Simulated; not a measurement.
Structures of equal composition on the (0001) surface of hcp Ru: a pseudomorphic layer of Cr in the host's stacking; a pseudomorphic layer of Cr in the other hollow. The slabs share one bottom face, and each structure is named by its start. These are constructed structures in small cells; real faces may alloy, dewet or reconstruct in larger ones, and not all known structures of the face are among them. Slabs of about 11 Å, Fermi-Dirac smearing of 0.1 eV. Bottom of the slabs: a bare face, its two planes held. Relaxed from the named starts with such symmetry as they have, on meshes of like density; energies extrapolated to zero smearing; spin only where a row says so; no spin-orbit coupling, no U. Brackets mark spin-polarised runs, whose order is one that fits the cell. With one Cr atom in a 1x1 cell, antiferromagnetic orders within the Cr layer could not form; they may lie lower and change the energy difference.

All values below come from PBE (plane waves to 420 eV, PAW).

Problem. Rank these by energy per 1x1 cell (lowest first), as PBE gives it.

Solution. a pseudomorphic layer of Cr in the host's stacking (0.000 eV [spin start, ended non-magnetic]), a pseudomorphic layer of Cr in the other hollow (0.119 eV [spin start, ended non-magnetic])
